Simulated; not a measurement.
Rock-salt LaN, treated with Hartree–Fock (plane waves, PAW).

Settings: plane-wave cutoff 460 eV, 8×8×8 k mesh, Fermi–Dirac smearing 0.01 eV, scalar-relativistic PAW data made under PBE.

Cell (measured lattice):

LaN is modelled in the cubic space group Fm-3m (No. 225), the rock salt structure, Pearson symbol cF8. Cell: a = b = c = 5.3050 Å, α = β = γ = 90.00°. La on 4a is surrounded by 6 N at 2.652 Å (octahedral). N on 4b sees 6 La at 2.652 Å (octahedral). (Neighbours: up to the widest gap in distance over summed covalent radii, below 1.35, at either atom; cation-cation and far metal-metal contacts left out.)
(The calculation used a cell of 2 atoms; values per cell refer to that cell.)

**Question.** Give the computed band gap and direct gap at Γ.

**Answer.** 
* **band gap**: 6.94 eV (on the SCF k mesh)
* **direct gap at Γ**: 10.68 eV

Note: cell and atoms aren't relaxed at this level (pressure 7.5 GPa).

Spin–orbit coupling is not included.

Computing time: roughly 2.2 core-minutes.

The program is a code for electronic structure.
